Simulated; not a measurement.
Surface energy of the (100) surface of RuAl in its 1x1 cell (cut with top plane Al, bottom plane Ru), outermost plane spacing 1.50 Å in the ideal cut, worked from total energies, which count from the potentials' own zero.

All values below come from r2SCAN, at the PBE geometry (plane waves to 500 eV, PAW).

Model: 8-atom slab, Al4Ru4, 10.5 Å thick at the start, 12x12x1 mesh, Fermi-Dirac 0.1 eV, dipole correction, single point; on the structure that PBE left under its start's symmetry; no spin, no spin-orbit, no U.

```csv
quantity,value
"slab, Al4Ru4",-25727.0072 eV
"bulk cell, AlRu, on the slab's in-plane mesh",-6432.5383 eV
area of one face,9.022 Å²
```

Q: What surface energy follows, as the mean over the slab's two faces?

A: the slab holds N = 4 bulk cells, so E(slab) − N·E(bulk) = 3.146 eV. Divided by 2A = 18.04 Å² this is 174.4 meV/Å², and with 1 eV/Å² = 16.02 J/m², γ = 2.79 J/m².
